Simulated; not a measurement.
Adsorption energy and surface dipole of H on the 1x1 (001) surface of TiAl3 (cut with top plane 2 Al), one in a 2x2 cell, started at the site 'bridge Al-Al (span 2.7 Å)', worked from the runs' numbers; total energies count from the potentials' own zero.

These are r2SCAN, at the PBE geometry (plane waves to 500 eV, PAW) values and carry that method's errors.

Model: 41-atom slab, 8.4 Å thick at the start under the adsorbate (thin: gaps and levels are the slab's own), 4x4x1 mesh, Fermi-Dirac 0.1 eV, dipole correction, single point; on the structure that PBE left under its start's symmetry; no spin, no spin-orbit, no U, no dispersion correction. At the end it is bonded to 2 Al. In PBE it is, or lies within 0.03 eV of, the lowest of the starts that converged.

```csv
quantity,value
slab with the adsorbate,-37348.027 eV
"clean slab, same cell and mesh",-37332.100 eV
"reference, ½ H2(g)",-15.945 eV
area of the cell,59.17 Å²
change of the step from the bottom to the top vacuum level,0.037 eV
```

Task: What is the adsorption energy against this reference?

Result: E(slab + adsorbate) − E(slab) − E(reference) = 0.02 eV, so in this state the adsorbate is about as stable as in the reference, at a coverage of 1.69 a nm². So small a value doesn't settle the sign: the slab is thin, and zero-point energy is left out.
